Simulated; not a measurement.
Structure of amorphous alumina (Al32O48) (periodic cell):

```
CELL_PARAMETERS angstrom
      9.80228     0.22954    -0.24929
      0.22954     9.45607    -0.02224
     -0.24929    -0.02224     9.24850
ATOMIC_POSITIONS crystal
  Al 0.59952 0.51041 0.47636
  Al 0.25702 0.93118 0.79627
  Al 0.72029 0.02281 0.83890
  Al 0.10890 0.61845 0.82349
  Al 0.56800 0.25915 0.60370
  Al 0.10131 0.27158 0.79834
  Al 0.53393 0.81586 0.98442
  Al 0.27992 0.57538 0.36591
  Al 0.13389 0.44511 0.55666
  Al 0.04366 0.14453 0.41430
  Al 0.77949 0.01283 0.36137
  Al 0.05849 0.63645 0.16125
  Al 0.58550 0.13879 0.11181
  Al 0.97209 0.01583 0.05215
  Al 0.83372 0.61236 0.95256
  Al 0.27220 0.11163 0.01821
  Al 0.33235 0.27719 0.32627
  Al 0.92041 0.83382 0.75412
  Al 0.27919 0.45435 0.04953
  Al 0.61376 0.76814 0.65061
  Al 0.54577 0.51746 0.81987
  Al 0.88545 0.29879 0.57951
  Al 0.20870 0.90734 0.25528
  Al 0.51630 0.80056 0.33417
  Al 0.04121 0.32513 0.16562
  Al 0.88263 0.64606 0.48238
  Al 0.52264 0.53984 0.15004
  Al 0.39966 0.00075 0.49830
  Al 0.82796 0.33074 0.94855
  Al 0.74344 0.30964 0.27440
  Al 0.81566 0.79141 0.18146
  Al 0.12799 0.82208 0.54552
  O  0.43839 0.18126 0.48258
  O  0.63168 0.15986 0.74847
  O  0.40884 0.17242 0.13771
  O  0.44981 0.48203 0.97243
  O  0.18916 0.30045 0.00123
  O  0.88137 0.97223 0.20709
  O  0.94865 0.47633 0.53490
  O  0.65759 0.14398 0.29427
  O  0.92870 0.64747 0.79797
  O  0.95063 0.75704 0.05119
  O  0.62904 0.99008 0.99933
  O  0.73515 0.86255 0.74387
  O  0.19931 0.10773 0.82867
  O  0.91270 0.66624 0.29726
  O  0.52233 0.70859 0.80134
  O  0.13347 0.47466 0.23077
  O  0.94293 0.80846 0.56173
  O  0.70218 0.71573 0.03797
  O  0.11043 0.96042 0.40537
  O  0.28315 0.40665 0.46064
  O  0.87769 0.10382 0.49891
  O  0.71848 0.48106 0.87161
  O  0.69039 0.85256 0.31195
  O  0.70928 0.64096 0.54703
  O  0.92391 0.46707 0.05051
  O  0.12499 0.80604 0.76722
  O  0.37760 0.93722 0.31761
  O  0.17379 0.63882 0.52159
  O  0.70534 0.33381 0.50401
  O  0.64961 0.47828 0.28309
  O  0.51719 0.44033 0.64508
  O  0.17050 0.20044 0.28648
  O  0.17986 0.60662 0.99777
  O  0.45845 0.63660 0.41599
  O  0.69412 0.27979 0.07200
  O  0.20025 0.72460 0.25751
  O  0.08330 0.24992 0.57867
  O  0.28565 0.92205 0.61114
  O  0.95485 0.20210 0.04190
  O  0.91350 0.29033 0.77754
  O  0.54347 0.88876 0.52560
  O  0.48145 0.72704 0.14929
  O  0.38186 0.44473 0.22221
  O  0.15310 0.98823 0.08965
  O  0.90494 0.99002 0.87167
  O  0.16062 0.44917 0.75187
  O  0.92277 0.28562 0.31009
  O  0.37829 0.92993 0.94040
```

Methods: PBE, scalar-relativistic without spin-orbit coupling; r2SCAN, scalar-relativistic without spin-orbit coupling; HSE06, scalar-relativistic without spin-orbit coupling. Neutral PBE cell, which sets geometry, pressure and energy: sampling: a 2×2×2 Γ-centred mesh; Fermi-Dirac width 0.02 eV; no spin polarisation. Exact exchange is cut at the faces of this 9 Å cell, which leaves hybrid gaps a finite-size error.

A CHGNet melt-quench gave the starting glass, which DFT then relaxed. O atoms were pushed apart during the dynamics, to hinder bonds among them. The hot cell started wider than the set density and was brought back towards it in steps. It is the lowest in DFT energy of 8 quenches. It is a model cell: composition and starting density were chosen by hand, and all elements were melted together. No dispersion term was used. A short ab initio anneal came between quench and relaxation. The quench was far faster than any real one, so the model tends to hold more defects than a real film. A cell of this size samples the disorder only roughly. The volume was held where the preparation left it and the shape relaxed.

Give the pressure, the energy against reference phases and the spacing of the highest filled and lowest empty levels.


The pressure on a 2×2×2 Γ-centred mesh is 19.0 kbar and the largest force and stress component on that mesh (the relaxation ran on the zone centre alone) comes out as 0.03 eV/Å and 2.0 GPa. The energy relative to corundum (lowest mix at this level among the phases computed, not always the ambient ones) is 0.154 eV/atom, the level gap on a 2×2×2 Γ-centred mesh (PBE) is 3.56 eV and the level gap at the zone centre (PBE) comes out as 3.56 eV. The level gap at the zone centre (r2SCAN) comes out as 4.21 eV, the level gap at the zone centre (HSE06) comes out as 5.28 eV and the distance between the nearest levels spread over more than a fifth of the atoms or a third of the atoms of their main element (six at least) (PBE, zone centre) comes out as 3.86 eV.

At PBE and the zone centre, how localised are the states just below and above the Fermi level (participation number: the atoms over which a state spreads)?

The highest filled state is spread over 6.9 atoms' worth, largest on O71, with weights by element (charge in smoothed Voronoi cells) O 0.96, Al 0.04. The lowest empty state is spread over 63.1 atoms' worth, largest on O34, with weights by element (charge in smoothed Voronoi cells) O 0.59, Al 0.41.

At PBE the levels at the filled edge of the gap are localised (band-tail or defect states), and the nearest spread-out levels lie 3.9 eV apart at the zone centre.

Neighbours within Al-Al 2.66 Å, Al-O 2.36 Å, O-O 1.58 Å count as bonded. Two cations that share two anions don't count as bonded, nor two that share one unless they lie closer than Al-Al 2.59 Å.

Added carriers, by HSE06, scalar-relativistic without spin-orbit coupling on the zone centre alone. Charged cells keep the cell fixed and stand in a uniform background, with no image correction, at a width of 0.01 eV; where the count is odd the moment is locked at 1 μB, unless the neutral cell bore moments. Each starts from the undistorted neutral geometry alone. The neutral cell was relaxed with HSE06 first, which gained 0.20 eV; moves count from there.

What happens at HSE06 when the cell takes an extra electron and the atoms relax?

Relaxation lowers the charged cell by 0.06 eV. The largest moves are O34 0.09 Å, O37 0.07 Å, O45 0.07 Å, Al19 0.06 Å. The level that holds the added charge spreads over 49.2 atoms' worth, most on O34 (weight 0.05): a carrier spread over the cell. No bond crosses its cut-off with a change of over 0.15 Å (metal-metal contacts aside). No check was made that the neutral cell comes back, so the drop may hold annealing of the glass.
